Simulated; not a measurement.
Step 5 of the relaxation of C interstitial in CoAl (Pm-3m), charge 0: positions (Å) and forces (eV/Å). Calculation: PBE, PAW (plane waves to 420 eV). 4×4×4 shifted k-points, no spin polarisation. The relaxation began from host sites. No random moves were made, so the site's symmetry is held. Other starts of this defect can end lower.

```
55
Lattice="8.5557 0.0000 0.0000 0.0000 8.5557 0.0000 0.0000 0.0000 8.5557" Properties=species:S:1:pos:R:3:forces:R:3 pbc="T T T"
Al     0.0000    -0.0630    -0.2583    0.0000   -0.0987    0.6445
Co     1.7030     1.4407     1.4260   -0.5444   -0.5327    0.0000
Al     0.0000    -0.0630     3.1102    0.0000   -0.0987   -0.6445
Co     1.4653     1.4358     4.2923    0.0265    0.0090    0.0269
Al     0.0000     0.0064     5.7038    0.0000   -0.0038    0.0000
Co     1.4653     1.4358     7.1153    0.0265    0.0090   -0.0269
Al     0.0000     2.7679     0.0419    0.0000    0.3080   -0.2266
Co     1.4144     4.2676     1.4260    0.0368   -0.0701    0.0000
Al     0.0000     2.7679     2.8100    0.0000    0.3080    0.2266
Co     1.4162     4.2628     4.2622   -0.0181   -0.0231   -0.0158
Al     0.0000     2.8358     5.7038    0.0000   -0.0285    0.0000
Co     1.4162     4.2628     7.1454   -0.0181   -0.0231    0.0158
Al     0.0000     5.7054     0.0200    0.0000    0.0187   -0.0126
Co     1.3882     7.2379     1.4260    0.2522   -0.3594    0.0000
Al     0.0000     5.7054     2.8319    0.0000    0.0187    0.0126
Co     1.4535     7.0856     4.3053   -0.0535    0.1044    0.0242
Al     0.0000     5.6701     5.7038    0.0000    0.0212    0.0000
Co     1.4535     7.0856     7.1024   -0.0535    0.1044   -0.0242
Al     2.8889    -0.0200    -0.0306    0.1204   -0.0435   -0.0783
Co     4.2779     1.4366     1.4260    0.0000   -0.0203    0.0000
Al     2.8889    -0.0200     2.8825    0.1204   -0.0435    0.0783
Co     4.2779     1.4283     4.3011    0.0000    0.0065   -0.0498
Al     2.8631    -0.0142     5.7038   -0.0032    0.0084    0.0000
Co     4.2779     1.4283     7.1066    0.0000    0.0065    0.0498
Al     2.8813     2.8765    -0.0089    0.1329    0.1177   -0.1607
Co     4.2779     4.3174     1.4260    0.0000   -0.0660    0.0000
Al     2.8813     2.8765     2.8609    0.1329    0.1177    0.1607
Co     4.2779     4.2861     4.2777    0.0000    0.0219   -0.0362
Al     2.8570     2.8655     5.7038   -0.0079   -0.0165    0.0000
Co     4.2779     4.2861     7.1299    0.0000    0.0219    0.0362
Al     2.8316     5.7106     0.0173    0.0026    0.0048    0.0069
Co     4.2779     7.1145     1.4260    0.0000    0.0908    0.0000
Al     2.8316     5.7106     2.8346    0.0026    0.0048   -0.0069
Co     4.2779     7.1010     4.2833    0.0000   -0.0345    0.0404
Al     2.8541     5.6668     5.7038   -0.0066    0.0218    0.0000
Co     4.2779     7.1010     7.1243    0.0000   -0.0345   -0.0404
Al     5.6668    -0.0200    -0.0306   -0.1204   -0.0435   -0.0783
Co     6.8528     1.4407     1.4260    0.5444   -0.5327    0.0000
Al     5.6668    -0.0200     2.8825   -0.1204   -0.0435    0.0783
Co     7.0905     1.4358     4.2923   -0.0265    0.0090    0.0269
Al     5.6926    -0.0142     5.7038    0.0032    0.0084    0.0000
Co     7.0905     1.4358     7.1153   -0.0265    0.0090   -0.0269
Al     5.6745     2.8765    -0.0089   -0.1329    0.1177   -0.1607
Co     7.1414     4.2676     1.4260   -0.0368   -0.0701    0.0000
Al     5.6745     2.8765     2.8609   -0.1329    0.1177    0.1607
Co     7.1395     4.2628     4.2622    0.0181   -0.0231   -0.0158
Al     5.6988     2.8655     5.7038    0.0079   -0.0165    0.0000
Co     7.1395     4.2628     7.1454    0.0181   -0.0231    0.0158
Al     5.7242     5.7106     0.0173   -0.0026    0.0048    0.0069
Co     7.1675     7.2379     1.4260   -0.2522   -0.3594    0.0000
Al     5.7242     5.7106     2.8346   -0.0026    0.0048   -0.0069
Co     7.1022     7.0856     4.3053    0.0535    0.1044    0.0242
Al     5.7017     5.6668     5.7038    0.0066    0.0218    0.0000
Co     7.1022     7.0856     7.1024    0.0535    0.1044   -0.0242
C      0.0000     1.0191     1.4260    0.0000    0.7829    0.0000
```

The cell's energy here lies 0.53 eV above the relaxed end, reached after 8 steps.
